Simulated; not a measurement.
Structure of amorphous Al30O49 on hcp Ru (0001) (periodic cell): The frame is taken from a snapshot of dynamics held at 300 K (mean kinetic temperature of the stretch 351 K), run with the CHGNet potential and a short-range wall. O atoms were pushed apart under 1.9 Å during the dynamics, to hinder bonds among them. The film was packed at a set density and make-up, and crystal atoms are held in the hot stages. The stretch lasted under a few ps.

```
CELL_PARAMETERS angstrom
      8.16420     0.00000     0.00000
      0.00000     9.42721     0.00000
      0.00000     0.00000    20.22639
ATOMIC_POSITIONS crystal
  Ru 0.17557 0.10635 0.00553
  Ru 0.97949 0.33104 0.01462
  Ru 0.15497 0.55317 0.00788
  Ru 0.01465 0.84521 0.01635
  Ru 0.50684 0.08515 0.00769
  Ru 0.34487 0.32373 0.00874
  Ru 0.48590 0.58800 0.01260
  Ru 0.33585 0.83551 0.01205
  Ru 0.84062 0.06520 0.01796
  Ru 0.66784 0.33398 0.01196
  Ru 0.82681 0.59913 0.01716
  Ru 0.66850 0.83187 0.01090
  Ru 0.99847 0.14947 0.11666
  Ru 0.17864 0.40870 0.11945
  Ru 0.00623 0.65277 0.11673
  Ru 0.18723 0.90771 0.12355
  Ru 0.34026 0.16072 0.11612
  Ru 0.50033 0.40961 0.11874
  Ru 0.34731 0.66424 0.12038
  Ru 0.49211 0.92262 0.11763
  Ru 0.67512 0.16527 0.12199
  Ru 0.84037 0.41501 0.11669
  Ru 0.66178 0.66818 0.12536
  Ru 0.85128 0.89436 0.12149
  Ru 0.17676 0.07704 0.22823
  Ru 0.99349 0.31408 0.22109
  Ru 0.14655 0.56747 0.22253
  Ru 0.00853 0.83816 0.23355
  Ru 0.50826 0.08214 0.23460
  Ru 0.33437 0.30952 0.22231
  Ru 0.49589 0.57029 0.23322
  Ru 0.34397 0.82197 0.23187
  Ru 0.83094 0.06774 0.22722
  Ru 0.67844 0.33417 0.22937
  Ru 0.82609 0.58806 0.22835
  Ru 0.66315 0.82432 0.23029
  Ru 0.99160 0.15081 0.32056
  Ru 0.16348 0.40956 0.32218
  Ru 0.98915 0.66070 0.33163
  Ru 0.16393 0.90755 0.34577
  Ru 0.33926 0.14371 0.33558
  Ru 0.50278 0.40772 0.33057
  Ru 0.30381 0.65563 0.33509
  Ru 0.50408 0.90552 0.34146
  Ru 0.65881 0.16352 0.33813
  Ru 0.83685 0.42030 0.33088
  Ru 0.66061 0.65787 0.34007
  Ru 0.81917 0.91065 0.33826
  Al 0.12010 0.82134 0.63493
  Al 0.61079 0.05257 0.59589
  Al 0.18424 0.84962 0.86939
  Al 0.51461 0.22763 0.47700
  Al 0.30657 0.77487 0.48889
  Al 0.64181 0.54448 0.53439
  Al 0.36410 0.10028 0.85889
  Al 0.16319 0.31637 0.47060
  Al 0.66949 0.81981 0.48151
  Al 0.33633 0.05268 0.71074
  Al 0.35515 0.29368 0.60428
  Al 0.58742 0.56851 0.69925
  Al 0.04299 0.46537 0.59301
  Al 0.96165 0.61205 0.72007
  Al 0.71024 0.64008 0.85529
  Al 0.81066 0.27715 0.51688
  Al 0.42230 0.78447 0.76523
  Al 0.82559 0.93911 0.88118
  Al 0.48302 0.74652 0.60211
  Al 0.30485 0.37932 0.74375
  Al 0.96106 0.58788 0.47019
  Al 0.33131 0.55270 0.86648
  Al 0.60637 0.33106 0.83785
  Al 0.01433 0.98925 0.49506
  Al 0.00377 0.13444 0.62338
  Al 0.99143 0.49631 0.82950
  Al 0.87531 0.29915 0.72811
  Al 0.64260 0.06242 0.75520
  Al 0.04577 0.16546 0.85985
  Al 0.98522 0.93828 0.74613
  O  0.42260 0.41112 0.67122
  O  0.78466 0.48933 0.72043
  O  0.11877 0.69219 0.49278
  O  0.76060 0.64438 0.47337
  O  0.48020 0.85106 0.43852
  O  0.02953 0.96774 0.58232
  O  0.42861 0.43167 0.81248
  O  0.92712 0.79347 0.69596
  O  0.35011 0.93812 0.90699
  O  0.93140 0.10667 0.71188
  O  0.00091 0.83465 0.91177
  O  0.77179 0.45611 0.86358
  O  0.61567 0.87760 0.56575
  O  0.65320 0.60695 0.61703
  O  0.32355 0.19483 0.77216
  O  0.69368 0.80501 0.90807
  O  0.59317 0.37266 0.52814
  O  0.91783 0.66166 0.80948
  O  0.32865 0.21959 0.43571
  O  0.06959 0.62787 0.63195
  O  0.46303 0.96684 0.79011
  O  0.22438 0.38718 0.54855
  O  0.46588 0.64678 0.52289
  O  0.79632 0.95996 0.79420
  O  0.19394 0.93044 0.45347
  O  0.21687 0.21579 0.89727
  O  0.27897 0.71696 0.81857
  O  0.50416 0.60030 0.91174
  O  0.78655 0.15138 0.58238
  O  0.68199 0.24330 0.76437
  O  0.53455 0.05663 0.67492
  O  0.19681 0.92027 0.70466
  O  0.23525 0.16427 0.64673
  O  0.00587 0.19420 0.50147
  O  0.89483 0.45408 0.52978
  O  0.14479 0.51066 0.89428
  O  0.86894 0.11424 0.90395
  O  0.45405 0.15497 0.55081
  O  0.55053 0.18802 0.88219
  O  0.97749 0.33045 0.64751
  O  0.71446 0.22084 0.44179
  O  0.11072 0.99833 0.82026
  O  0.58439 0.66755 0.78373
  O  0.29803 0.82742 0.57671
  O  0.99268 0.30888 0.80882
  O  0.13304 0.49427 0.75119
  O  0.05498 0.43732 0.42674
  O  0.83405 0.92113 0.45599
  O  0.43238 0.71068 0.68573
```

These are PBE, scalar-relativistic without spin-orbit coupling (plane waves to 420 eV, PAW) values and carry that method's errors. Sampling: a 2×2×1 Γ-centred mesh; Fermi-Dirac width 0.1 eV; no spin polarisation.

Problem. What static pressure (without the ions' kinetic part) does the frame have on this sampling and cutoff?

Solution. 0.04 GPa

Problem. List the forces that the calculation returns.

Solution. 
| atom | Fx | Fy | Fz |
|---|---|---|---|
| Ru1 | -0.59 | -0.89 | 0.93 |
| Ru2 | 1.14 | -0.17 | 0.78 |
| Ru3 | -0.01 | 0.95 | 0.15 |
| Ru4 | 0.21 | -1.92 | -0.36 |
| Ru5 | 0.45 | -0.22 | 1.35 |
| Ru6 | -0.18 | 0.93 | 1.37 |
| Ru7 | 1.25 | -0.58 | -0.21 |
| Ru8 | 0.35 | 0.72 | 0.48 |
| Ru9 | -0.35 | 1.65 | -0.75 |
| Ru10 | 0.17 | -0.04 | 1.29 |
| Ru11 | 0.29 | -1.21 | 0.54 |
| Ru12 | -0.04 | -0.29 | 0.70 |
| Ru13 | 1.05 | 0.58 | -0.19 |
| Ru14 | -0.97 | -0.59 | -1.34 |
| Ru15 | 0.08 | 1.51 | -0.57 |
| Ru16 | -1.62 | 0.45 | -0.39 |
| Ru17 | -0.03 | -0.12 | -0.88 |
| Ru18 | 0.48 | 0.07 | -0.60 |
| Ru19 | -1.82 | -0.29 | -0.24 |
| Ru20 | 1.96 | -0.93 | -0.23 |
| Ru21 | -0.76 | -0.48 | -1.30 |
| Ru22 | -1.16 | 0.34 | -0.25 |
| Ru23 | 0.22 | -0.85 | -1.64 |
| Ru24 | -1.35 | 1.34 | -0.29 |
| Ru25 | 0.00 | -0.87 | -0.22 |
| Ru26 | 1.01 | 1.07 | 0.49 |
| Ru27 | 1.92 | 1.15 | 1.07 |
| Ru28 | -0.45 | -1.52 | 0.11 |
| Ru29 | -0.56 | -1.13 | -1.10 |
| Ru30 | 0.79 | 1.93 | 1.61 |
| Ru31 | -0.23 | 0.52 | -0.30 |
| Ru32 | -0.92 | 0.54 | 0.48 |
| Ru33 | -0.63 | -0.08 | -0.45 |
| Ru34 | -1.44 | -0.70 | 0.04 |
| Ru35 | 0.25 | -0.65 | 0.53 |
| Ru36 | 0.12 | 0.55 | 0.58 |
| Ru37 | 0.60 | 0.65 | 2.13 |
| Ru38 | -0.54 | -0.52 | 0.71 |
| Ru39 | 0.72 | 0.58 | -1.09 |
| Ru40 | 0.44 | 0.56 | -0.08 |
| Ru41 | -1.27 | 1.68 | -0.46 |
| Ru42 | -0.62 | 0.04 | -0.24 |
| Ru43 | 1.17 | -0.12 | -1.41 |
| Ru44 | -0.82 | -0.14 | -0.86 |
| Ru45 | 1.57 | 0.45 | -0.57 |
| Ru46 | 0.00 | -1.15 | -0.52 |
| Ru47 | 0.18 | -0.72 | -1.38 |
| Ru48 | 1.49 | -0.06 | 0.08 |
| Al49 | -0.47 | -0.81 | -1.97 |
| Al50 | -0.65 | 0.16 | -1.42 |
| Al51 | 0.01 | -0.16 | -0.35 |
| Al52 | 0.41 | 0.93 | -0.23 |
| Al53 | 0.15 | 0.87 | 1.12 |
| Al54 | 0.45 | 1.01 | 0.95 |
| Al55 | 1.19 | 0.53 | -1.43 |
| Al56 | 0.11 | -1.94 | 1.21 |
| Al57 | -0.55 | 0.06 | 0.63 |
| Al58 | -1.01 | 3.06 | -0.04 |
| Al59 | 0.66 | -0.57 | 0.11 |
| Al60 | 0.47 | -0.58 | -0.02 |
| Al61 | 1.10 | 0.16 | 1.11 |
| Al62 | -0.01 | 1.08 | -1.50 |
| Al63 | -0.91 | 0.78 | -0.39 |
| Al64 | -0.28 | -0.04 | 0.20 |
| Al65 | 0.95 | -0.05 | -0.11 |
| Al66 | 0.27 | -0.58 | -0.34 |
| Al67 | 0.03 | -0.94 | -0.39 |
| Al68 | -0.55 | -1.24 | 0.49 |
| Al69 | 1.02 | -0.62 | -0.75 |
| Al70 | 1.55 | 1.18 | -1.42 |
| Al71 | 1.46 | 1.40 | -0.92 |
| Al72 | 0.11 | 0.27 | 0.01 |
| Al73 | 0.23 | 0.86 | 1.27 |
| Al74 | 0.81 | -2.56 | 1.56 |
| Al75 | 0.40 | 0.31 | 0.21 |
| Al76 | 0.61 | -0.41 | 0.15 |
| Al77 | -2.39 | 0.25 | -1.83 |
| Al78 | -0.10 | 0.66 | 0.17 |
| O79 | 0.37 | -0.02 | 0.08 |
| O80 | 1.12 | -0.73 | 0.08 |
| O81 | -1.02 | -1.39 | -0.47 |
| O82 | -1.62 | 1.12 | -0.36 |
| O83 | 0.96 | -0.11 | -0.25 |
| O84 | -0.33 | -0.67 | 0.35 |
| O85 | 0.22 | 0.08 | 0.12 |
| O86 | 0.67 | 1.02 | 0.07 |
| O87 | -0.38 | -0.36 | 1.48 |
| O88 | -0.19 | 0.41 | -2.08 |
| O89 | 0.11 | 0.05 | 1.23 |
| O90 | -0.93 | 0.07 | 0.65 |
| O91 | 1.10 | 0.60 | -0.39 |
| O92 | -0.06 | 0.47 | -0.45 |
| O93 | -0.11 | -0.27 | -0.21 |
| O94 | -0.19 | -0.27 | 0.19 |
| O95 | 0.00 | -1.30 | -0.68 |
| O96 | -0.47 | 0.80 | 0.34 |
| O97 | -0.32 | 0.71 | -0.57 |
| O98 | 0.11 | -0.87 | 0.18 |
| O99 | -0.10 | -0.05 | -1.21 |
| O100 | -0.41 | 0.37 | 0.50 |
| O101 | -0.77 | 0.55 | -1.22 |
| O102 | -0.50 | -0.70 | 0.92 |
| O103 | -1.00 | 0.72 | -1.65 |
| O104 | 1.58 | -0.25 | 2.85 |
| O105 | -1.33 | 0.19 | 1.69 |
| O106 | 0.14 | -0.48 | 1.13 |
| O107 | 0.03 | 0.13 | 0.53 |
| O108 | -0.30 | 0.29 | 0.13 |
| O109 | 1.20 | -0.60 | 1.23 |
| O110 | -0.46 | -1.82 | 0.40 |
| O111 | -0.48 | 0.37 | -0.35 |
| O112 | 1.60 | -1.05 | -0.90 |
| O113 | -0.27 | 0.00 | 0.70 |
| O114 | -1.62 | 0.00 | 1.68 |
| O115 | 0.05 | -0.29 | 1.58 |
| O116 | 0.28 | -1.30 | 1.75 |
| O117 | -0.90 | -1.52 | 1.52 |
| O118 | 0.11 | -0.38 | -0.45 |
| O119 | -1.13 | -0.85 | -0.99 |
| O120 | -0.19 | -0.22 | 0.12 |
| O121 | 0.94 | -0.16 | -0.04 |
| O122 | -0.50 | 0.38 | 1.04 |
| O123 | -0.70 | -0.93 | -0.75 |
| O124 | -0.71 | 1.01 | 0.06 |
| O125 | -0.37 | 0.90 | -2.23 |
| O126 | 0.56 | 0.72 | -0.75 |
| O127 | -0.36 | 0.53 | -0.19 |
(forces in eV/Å)
